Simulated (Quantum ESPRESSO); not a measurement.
# Several settings converged on BaSbPt (P3m1, 3 atoms in the cell)

```
BaSbPt
1.0
    4.59084     0.00000     0.00000
   -2.29542     3.97578     0.00000
    0.00000     0.00000     5.01134
Ba Sb Pt
1 1 1
Cartesian
  0.00000   0.00000   0.05000
  2.29542   1.32526   2.50567
  0.00000   2.65052   2.50567
```

Base method: LDA (PZ), GBRV 1.5 ultrasoft (LDA) pseudopotentials (plane waves; Quantum ESPRESSO).

Base settings: ecutwfc = 40 Ry; ecutrho = 320 Ry; occupations = smearing; smearing = gauss; degauss = 0.0073499 Ry; potentials = {Ba: ba_lda_v1.uspp.F.UPF, Sb: sb_lda_v1.4.uspp.F.UPF, Pt: pt_lda_v1.4.uspp.F.UPF}; K_POINTS = automatic 4 4 3 0 0 0; conv_thr = 1e-11 Ry; mixing_beta = 0.4.

The count of work is k-points × plane waves × bands × iterations; it is no time. Core times come from one kind of shared machine, to one figure; runs under 30 s give none.

**Shifted k-point meshes**

Only quantities that move along the ladder and can be compared are tabulated.

```tsv
K_POINTS	free energy less the last step's (meV/atom)	pressure (GPa)	largest difference of a force vector from the last step's (eV/Å)	count of work / last	core time / last (rough)
automatic 2 2 1 1 1 1	-33.37	-3.13	0.002	0.0090	0.2
automatic 3 3 2 1 1 1	3.59	-4.42	0.008	0.025	0.2
automatic 4 4 3 1 1 1	4.60	-5.00	0.005	0.072	0.2
automatic 5 5 4 1 1 1	1.75	-4.91	0.006	0.14	0.3
automatic 10 10 8 1 1 1	0.00	-4.83	0.000	1.0	1
```

Coarsest K_POINTS that holds the pressure within 1 GPa of the last step, with all finer ones: automatic 3 3 2 1 1 1, at 0.025 of the last step's count of work and about 0.2 of the last step's time; the step before is off by 1.7 GPa.

State of the free energy at the end of the ladder: still drifting one way, by 4.6 meV/atom over the last two steps, so the last step is no safe reference.

Coarsest K_POINTS that holds the forces within 0.005 eV/Å: not settled: the last two steps still differ by 0.006 eV/Å, over half the tolerance, so the ladder does not show it.

**The k-point mesh at a smearing width of 0.3 eV**

In this ladder: degauss = 0.02205 Ry.

Only quantities that move along the ladder and can be compared are tabulated.

| K_POINTS | free energy less the last step's (meV/atom) | pressure (GPa) | largest difference of a force vector from the last step's (eV/Å) | count of work / last | core time / last (rough) |
|---|---|---|---|---|---|
| automatic 3 3 3 0 0 0 | -0.87 | -5.23 | 0.008 | 0.034 | 0.2 |
| automatic 4 4 4 0 0 0 | -9.60 | -4.80 | 0.006 | 0.062 | 0.2 |
| automatic 6 6 5 0 0 0 | 5.90 | -4.64 | 0.004 | 0.12 | 0.3 |
| automatic 9 9 7 0 0 0 | -0.13 | -4.81 | 0.001 | 0.35 | 0.4 |
| automatic 13 13 11 0 0 0 | 0.00 | -4.78 | 0.000 | 1.0 | 1 |

Coarsest K_POINTS that holds the forces within 0.005 eV/Å of the last step, with all finer ones: automatic 6 6 5 0 0 0, at 0.12 of the last step's count of work and about 0.3 of the last step's time; the step before is off by 0.006 eV/Å.

Coarsest K_POINTS that holds the free energy within 1 meV/atom of the last step, with all finer ones: automatic 9 9 7 0 0 0, at 0.35 of the last step's count of work and about 0.4 of the last step's time; the step before is off by 5.9 meV/atom.

Coarsest K_POINTS that holds the pressure within 0.2 GPa of the last step, with all finer ones: automatic 4 4 4 0 0 0, at 0.062 of the last step's count of work and about 0.2 of the last step's time; the step before is off by 0.46 GPa.

On the base run: the starting cell comes from a database of computed structures (which also holds hypothetical and non-ambient phases and stackings), without a prior relaxation at this level. Its lattice was rescaled by up to half a per cent. One atom was moved a little off its site on purpose. Spin polarisation is off. In the base run, with a pressure of about -5 GPa the cell is away from its equilibrium volume at this level. Without a gap this mesh is coarse (it stands for a supercell whose shortest vector is 15 Å).
